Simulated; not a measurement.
Worked calculations on one periodic cell of amorphous hafnia (Hf$_{18}$O$_{36}$): Hf18O36, 54 atoms, volume 725.1 Å³, made by a melt-quench on the CHGNet potential and relaxed with DFT. O atoms were pushed apart under 1.9 Å during the dynamics, to hinder bonds among them. It is a model cell: composition and starting density were chosen by hand, and all elements were melted together. These are PBE, scalar-relativistic without spin-orbit coupling (plane waves to 420 eV, PAW) values and carry that method's errors. Sampling: a 2×2×2 Γ-centred mesh; Fermi-Dirac width 0.02 eV; no spin polarisation. Its volume was relaxed, its shape was free, and it stands at a mean pressure of 0.0 GPa with stress components up to 0.2 GPa; the relaxation ran on the zone centre alone. Its density went from a set 8.64 to 8.68 g/cm³. The cell is small and was quenched far faster than a real film, so it is one sample of the glass.

Total energies at the same level (extrapolated to zero smearing): the glass cell -303500.266 eV at 0.0 GPa; HfO2 (P2_1/c), relaxed, -67446.7201 eV for 12 atoms.

Question: How much energy would crystallisation to that phase release at 0 K?

Answer: Per atom: -303500.266/54 − (-67446.7201/12) = -5620.3753 − (-5620.5600) = +0.1847 eV. A formula unit has 3 atoms, so this is 3 × 0.1847 = 0.554 eV, or 53 kJ/mol (1 eV = 96.485 kJ/mol). A slowly cooled glass would likely release less, as it has more time to settle; no measured value is set beside it.

Question: Count formal charges (Hf +4, O -2). What does the count lead one to expect at the Fermi level, and what does the calculation give?

Answer: 18 × (+4) + 36 × (-2) = 0. The charges balance, so the anion-derived valence states can be full and a gap can open. On this mesh the highest filled and lowest empty level lie 3.73 eV apart, the PBE gap of this cell, with a localised state at one edge or both.
